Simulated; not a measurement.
A periodic model of amorphous Au$_{24}$Cu$_{14}$Si$_{8}$Ag$_{3}$: The frame is taken from the quench, at a set temperature of 300 K (mean kinetic temperature of the stretch 309 K), run with the CHGNet potential and a short-range wall. The volume is set by the preparation, not predicted. It is a model cell: composition and starting density were chosen by hand, and all elements were melted together. Levels lie close to the Fermi energy in this frame, and no moments were tried. The stretch lasted under a few ps.

```
CELL_PARAMETERS angstrom
      9.12429     0.00000     0.00000
      0.00000     9.12429     0.00000
      0.00000     0.00000     9.12429
ATOMIC_POSITIONS crystal
  Au 0.75285 0.32023 0.16316
  Au 0.55059 0.24841 0.94461
  Au 0.37035 0.88249 0.61024
  Au 0.02629 0.42273 0.27242
  Au 0.22380 0.85502 0.33034
  Au 0.08545 0.12288 0.21614
  Au 0.26192 0.59052 0.57159
  Au 0.43966 0.09254 0.39195
  Au 0.69869 0.86199 0.51965
  Au 0.52444 0.37960 0.34417
  Au 0.53783 0.69911 0.78218
  Au 0.29391 0.34728 0.13562
  Au 0.84999 0.09110 0.98819
  Au 0.79552 0.50898 0.93588
  Au 0.14201 0.08200 0.82526
  Au 0.98596 0.67536 0.41744
  Au 0.56040 0.39676 0.66660
  Au 0.09084 0.61343 0.04838
  Au 0.72460 0.62653 0.24932
  Au 0.89327 0.88186 0.20278
  Au 0.80657 0.58974 0.63663
  Au 0.63365 0.82213 0.02790
  Au 0.30520 0.43475 0.84934
  Au 0.61026 0.00089 0.79686
  Cu 0.89740 0.02358 0.68687
  Cu 0.26169 0.71260 0.83042
  Cu 0.35935 0.06742 0.10629
  Cu 0.08685 0.81722 0.66256
  Cu 0.13621 0.89639 0.02179
  Cu 0.25061 0.31805 0.44063
  Cu 0.36197 0.19973 0.70016
  Cu 0.83933 0.30594 0.71331
  Cu 0.77818 0.39678 0.43726
  Cu 0.09734 0.32441 0.67420
  Cu 0.50337 0.83503 0.29568
  Cu 0.75201 0.11940 0.37693
  Cu 0.28444 0.58519 0.29548
  Cu 0.17819 0.07424 0.53435
  Si 0.97514 0.97067 0.44353
  Si 0.62194 0.15638 0.59229
  Si 0.55109 0.62213 0.48150
  Si 0.36334 0.93613 0.89670
  Si 0.34401 0.76055 0.10329
  Si 0.98638 0.24228 0.47372
  Si 0.61430 0.07751 0.16745
  Si 0.04992 0.56664 0.76180
  Ag 0.89282 0.79110 0.87351
  Ag 0.03316 0.31041 0.96210
  Ag 0.50957 0.53641 0.05501
```

The numbers are results of PBE, scalar-relativistic without spin-orbit coupling (plane waves to 420 eV, PAW), not measurements. Sampling: one k-point at (1/4, 1/4, 1/4); Fermi-Dirac width 0.1 eV; no spin polarisation, though the count of electrons is odd. One k-point is coarse where levels lie close to the Fermi energy, as here: forces can move by some tenths of an eV/Å on a denser mesh.

Q: What static pressure (without the ions' kinetic part) does the frame have on this sampling and cutoff?

A: 7.12 GPa

Q: Give the DFT forces beside those of the CHGNet potential, and the mean absolute difference of the components.

A: 
| atom | Fx | Fy | Fz | Fx CHGNet | Fy CHGNet | Fz CHGNet |
|---|---|---|---|---|---|---|
| Au1 | 0.50 | -0.09 | -0.18 | 0.38 | 0.02 | -0.27 |
| Au2 | -0.39 | 0.39 | 0.16 | -0.30 | 0.28 | 0.17 |
| Au3 | 0.17 | 0.15 | -0.10 | 0.17 | 0.23 | -0.20 |
| Au4 | -0.08 | -0.07 | 0.16 | 0.13 | -0.10 | -0.08 |
| Au5 | -0.52 | 0.54 | 0.01 | -0.54 | 0.61 | 0.10 |
| Au6 | 0.22 | 0.09 | -0.15 | 0.41 | 0.01 | -0.04 |
| Au7 | 0.15 | -0.73 | -0.30 | 0.07 | -0.51 | -0.18 |
| Au8 | -0.03 | 0.30 | 0.14 | -0.31 | 0.12 | 0.14 |
| Au9 | 0.37 | -0.01 | -0.36 | 0.10 | -0.08 | -0.14 |
| Au10 | -1.56 | 0.68 | 0.06 | -1.10 | 0.47 | 0.12 |
| Au11 | 0.54 | -1.25 | -0.85 | 0.44 | -0.87 | -0.72 |
| Au12 | -0.12 | -0.64 | 0.44 | -0.13 | -0.55 | 0.41 |
| Au13 | -0.30 | -0.75 | -0.79 | -0.35 | -0.76 | -0.51 |
| Au14 | -0.01 | -0.02 | -0.07 | 0.03 | 0.03 | -0.26 |
| Au15 | -0.18 | -0.46 | -0.50 | 0.10 | -0.49 | -0.40 |
| Au16 | 0.33 | 0.47 | 0.06 | 0.21 | 0.43 | 0.03 |
| Au17 | -0.33 | 1.06 | 0.42 | 0.00 | 0.85 | 0.09 |
| Au18 | 0.11 | 0.12 | -0.05 | -0.02 | -0.13 | 0.08 |
| Au19 | 0.17 | -0.08 | 0.25 | 0.16 | 0.06 | 0.42 |
| Au20 | -0.04 | -0.23 | -0.28 | -0.09 | -0.16 | -0.08 |
| Au21 | -0.01 | 0.64 | 0.47 | -0.18 | 0.38 | 0.34 |
| Au22 | 0.18 | 0.15 | 1.58 | 0.19 | 0.20 | 1.25 |
| Au23 | 0.01 | -0.14 | -0.32 | -0.05 | -0.19 | -0.28 |
| Au24 | 0.53 | -0.18 | -0.38 | 0.32 | -0.17 | -0.45 |
| Cu25 | -0.51 | 0.33 | 0.00 | -0.34 | 0.38 | -0.07 |
| Cu26 | -0.27 | 0.23 | 0.92 | -0.17 | 0.12 | 0.63 |
| Cu27 | 0.00 | 0.04 | 0.44 | -0.10 | 0.03 | 0.46 |
| Cu28 | -0.36 | 0.67 | -0.57 | -0.40 | 0.37 | -0.66 |
| Cu29 | -0.61 | -0.24 | 0.76 | -0.57 | -0.22 | 0.78 |
| Cu30 | 0.16 | 0.51 | -0.07 | 0.18 | 0.35 | -0.23 |
| Cu31 | 0.40 | -0.53 | -0.47 | 0.28 | -0.38 | -0.44 |
| Cu32 | -0.27 | -0.34 | -0.04 | -0.43 | -0.42 | -0.01 |
| Cu33 | 0.80 | -0.22 | 0.43 | 0.49 | -0.06 | 0.39 |
| Cu34 | 0.81 | 0.41 | 0.19 | 0.80 | 0.34 | 0.27 |
| Cu35 | 0.70 | -0.54 | 0.08 | 0.43 | -0.43 | 0.09 |
| Cu36 | 0.62 | -0.05 | 0.18 | 0.43 | -0.26 | 0.24 |
| Cu37 | 0.34 | -0.49 | -0.27 | 0.28 | -0.52 | -0.14 |
| Cu38 | 0.24 | 0.27 | 0.38 | 0.34 | 0.15 | 0.22 |
| Si39 | -0.87 | -1.07 | -0.06 | -0.64 | -0.59 | 0.02 |
| Si40 | 0.38 | 0.13 | -0.35 | 0.35 | 0.17 | -0.34 |
| Si41 | -0.08 | 0.22 | 0.03 | -0.14 | 0.22 | -0.12 |
| Si42 | 0.50 | 0.11 | -0.93 | 0.18 | 0.16 | -0.45 |
| Si43 | -0.29 | -0.66 | -0.13 | 0.04 | -0.13 | -0.21 |
| Si44 | -0.69 | -0.01 | -0.31 | -0.66 | -0.11 | -0.31 |
| Si45 | -0.20 | -0.35 | -0.56 | 0.03 | -0.27 | -0.22 |
| Si46 | -0.60 | -0.31 | 0.43 | -0.03 | -0.21 | 0.10 |
| Ag47 | 0.12 | 0.43 | 0.17 | 0.03 | 0.38 | 0.05 |
| Ag48 | -0.08 | 1.32 | 0.45 | 0.01 | 1.19 | 0.33 |
| Ag49 | 0.03 | 0.19 | -0.09 | 0.01 | 0.06 | 0.10 |
(forces in eV/Å)
Mean absolute difference 0.132 eV/Å against an r.m.s. DFT component of 0.47 eV/Å.
